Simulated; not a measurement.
# KCl: response to strain

The parent structure is KCl in the rock salt structure (space group Fm-3m, No. 225).

```xyz
2
Lattice="0.0000 3.1214 3.1214 3.1214 0.0000 3.1214 3.1214 3.1214 0.0000" Properties=species:S:1:pos:R:3 pbc="T T T"
K      0.0000     0.0000     0.0000
Cl     3.1214     3.1214     3.1214
```

Cartesian axes are those of the cell as printed.

Strains are applied to the cell and any free atomic positions relax; under biaxial strain the out-of-plane vector relaxes too.

Level of theory: Kohn–Sham DFT with the PBEsol functional, run with PAW and 420 eV plane waves, spin-orbit coupling left out.

Notes on the quantities. pressure: mean of the normal stresses, compression positive.

| change | out-of-plane strain | band gap | pressure |
|---|---|---|---|
| base | – | 5.10 eV | 0.1 kbar |
| biaxial strain −2.08 %, plane normal [111], relaxed out of plane | +2.16 % | 5.13 eV | 3.9 kbar |
| biaxial strain −1.67 %, plane normal [111], relaxed out of plane | +1.75 % | 5.13 eV | 3.1 kbar |
| biaxial strain −0.83 %, plane normal [111], relaxed out of plane | +0.89 % | 5.12 eV | 1.5 kbar |
| biaxial strain +0.42 %, plane normal [111], relaxed out of plane | -0.41 % | (withheld) | -0.7 kbar |
| biaxial strain +0.83 %, plane normal [111], relaxed out of plane | -0.84 % | 5.05 eV | -1.4 kbar |
| biaxial strain +1.25 %, plane normal [111], relaxed out of plane | -1.29 % | 5.03 eV | (withheld) |
| biaxial strain +1.67 %, plane normal [111], relaxed out of plane | -1.74 % | 5.01 eV | (withheld) |
| biaxial strain +2.08 %, plane normal [111], relaxed out of plane | -2.19 % | 4.98 eV | -3.4 kbar |
| biaxial strain +2.50 %, plane normal [111], relaxed out of plane | -2.65 % | 4.96 eV | -4.1 kbar |

Question: What belongs in the blanks?

Answer: 
- biaxial strain +0.42 %, plane normal [111], relaxed out of plane, band gap: 5.08 eV
- biaxial strain +1.25 %, plane normal [111], relaxed out of plane, pressure: -2.1 kbar
- biaxial strain +1.67 %, plane normal [111], relaxed out of plane, pressure: -2.8 kbar

No phonon test of stability was made.
